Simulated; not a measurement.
Start of a relaxation of Pt(Al,Ga) alloy cell AlGa3Pt4 (FeSi (B20) type start), prepared with a machine-learned potential:

```
CELL_PARAMETERS angstrom
      4.96356    -0.00012     4.96315
      0.00286     4.96071     4.96017
      0.00333    -4.96050     4.95995
ATOMIC_POSITIONS crystal
  Pt 0.85522 0.06767 0.42452
  Pt 0.84065 0.58176 0.92536
  Pt 0.64362 0.27864 0.92602
  Pt 0.64977 0.77770 0.43068
  Pt 0.35062 0.57704 0.72958
  Pt 0.35553 0.06649 0.21411
  Pt 0.16031 0.06619 0.92557
  Pt 0.14478 0.58174 0.42543
  Ga 0.15266 0.42361 0.07494
  Ga 0.15249 0.92290 0.57643
  Ga 0.34682 0.22952 0.57786
  Al 0.34675 0.73003 0.07729
  Al 0.65492 0.92285 0.76799
  Ga 0.65132 0.42468 0.27085
  Ga 0.84623 0.42584 0.57837
  Ga 0.84831 0.92337 0.07499
```

Calculation: r2SCAN (plane waves to 500 eV, PAW). No spin–orbit coupling. Its k-point mesh 7×6×6, Fermi–Dirac width 0.05 eV.

Held fixed: nothing of the cell; free forces relaxed under 0.03 eV/Å.

Problem. What does it relax into, and how much energy is released?

Solution. The energy falls by 0.238 eV, and the end has space group P1.

```
CELL_PARAMETERS angstrom
      4.91071    -0.00014     4.91009
      0.00244     4.91058     4.90750
      0.00282    -4.91049     4.90741
ATOMIC_POSITIONS crystal
  Pt 0.85269 0.07262 0.42506
  Pt 0.84386 0.57899 0.92400
  Pt 0.65160 0.27107 0.92333
  Pt 0.64936 0.77737 0.42677
  Pt 0.34918 0.57640 0.72808
  Pt 0.35011 0.07324 0.22348
  Pt 0.15442 0.07270 0.92475
  Pt 0.14911 0.57759 0.42415
  Ga 0.15752 0.42120 0.07739
  Ga 0.15837 0.91961 0.57736
  Ga 0.34321 0.23683 0.57951
  Al 0.34459 0.73342 0.07762
  Al 0.65524 0.92149 0.76587
  Ga 0.65680 0.42190 0.26359
  Ga 0.84052 0.42425 0.58010
  Ga 0.84342 0.92132 0.07893
```
